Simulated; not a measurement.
Input:

End structure of a constructed model of the (0001) surface of hcp Hf, a pseudomorphic layer of Ga in the host's stacking (bottom of the slab: a bare face, its two planes held):

```
CELL_PARAMETERS angstrom
      3.20485     0.00000     0.00000
     -1.60243     2.77549     0.00000
      0.00000     0.00000    31.50000
ATOMIC_POSITIONS crystal
  Hf 0.66667 0.33333 0.25964
  Hf 0.33333 0.66667 0.34007
  Hf 0.66667 0.33333 0.42193
  Hf 0.33333 0.66667 0.50162
  Hf 0.66667 0.33333 0.58363
  Hf 0.33333 0.66667 0.66203
  Ga 0.66667 0.33333 0.73612
```

Set-up: 7 atoms, 15.1 Å thick at the start; mesh 13x13x1; 0.1 eV smearing; dipole correction on; single point; on the structure that PBE left under its start's symmetry; no spin, no spin-orbit, no U. It is one candidate, not shown to be the stable structure of the face.

Problem. Give the work function of the top face at the level r2SCAN, at the PBE geometry.

Solution. 4.73 eV
